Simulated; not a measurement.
Consider Pt in the fcc (Cu type) structure (space group Fm-3m, No. 225; relaxed with 0.1 eV smearing).

```yaml
crystal:
  lattice:
    - [0.00000, 1.98603, 1.98603]
    - [1.98603, 0.00000, 1.98603]
    - [1.98603, 1.98603, 0.00000]
  atoms:
    - { symbol: Pt, position: [0.00000, 0.00000, 0.00000] }
```

Cartesian axes are those of the cell as printed.

Calculations: PBE (PAW; 420 eV plane waves; no spin-orbit coupling).

Strains are applied to the cell and any free atomic positions relax; under biaxial strain the out-of-plane vector relaxes too; under stress the whole cell relaxes.

One change was made to it. Results:

| quantity | base | after |
|---|---|---|
| energy relative to the base (free energy F) | 0 meV/atom | +0.4 meV/atom |
| shortest interatomic distance | 2.809 Å | 2.800 Å |

Problem. Which of these changes matches the shifts?
A. biaxial strain +1.32 %, plane normal [111], relaxed out of plane
B. uniaxial stress, 1 GPa tension along x
C. biaxial strain −3.17 %, plane normal [001], relaxed out of plane
D. strain tensor (xx, yy, zz, yz, xz, xy) = (+0.77, +0.75, +1.38, −0.72, +1.71, +0.08) %
E. strain tensor (xx, yy, zz, yz, xz, xy) = (−0.88, −0.32, +0.72, +1.28, +0.49, −0.39) %

Solution. B, uniaxial stress, 1 GPa tension along x. For comparison, the energy relative to the base in the other runs: biaxial strain −3.17 %, plane normal [001], relaxed out of plane gives +26 meV/atom; strain tensor (xx, yy, zz, yz, xz, xy) = (−0.88, −0.32, +0.72, +1.28, +0.49, −0.39) % gives +3.5 meV/atom; strain tensor (xx, yy, zz, yz, xz, xy) = (+0.77, +0.75, +1.38, −0.72, +1.71, +0.08) % gives +13 meV/atom; biaxial strain +1.32 %, plane normal [111], relaxed out of plane gives +5.0 meV/atom.

Stability under load was not tested beyond the relaxation. The final runs are not spin-polarised. Pt lies near a magnetic instability that expansion can trigger; it was not tested.
